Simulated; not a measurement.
Terminations of the (201) face of tetragonal MoSi2 against the chemical potential of Mo. Δμ(Mo) runs from -1.49 eV (Si-rich) to 0 (Mo-rich), a span set by the bulk's formation energy; reservoirs: bcc Mo, silicon. Values are surface energies in J/m², without vibrational terms. Labels give the top and bottom planes; other terminations than these are not in the comparison.

Method: PBE (plane waves to 420 eV, PAW).

Terminations: Si / Si (stoichiometric); Mo / Mo (excess 1 Mo).

Problem. Which termination is lowest at each limit, and at what surface energy?

Solution. Si-rich: Mo / Mo (excess 1 Mo), 2.91 J/m²; Mo-rich: Mo / Mo (excess 1 Mo), 2.68 J/m².
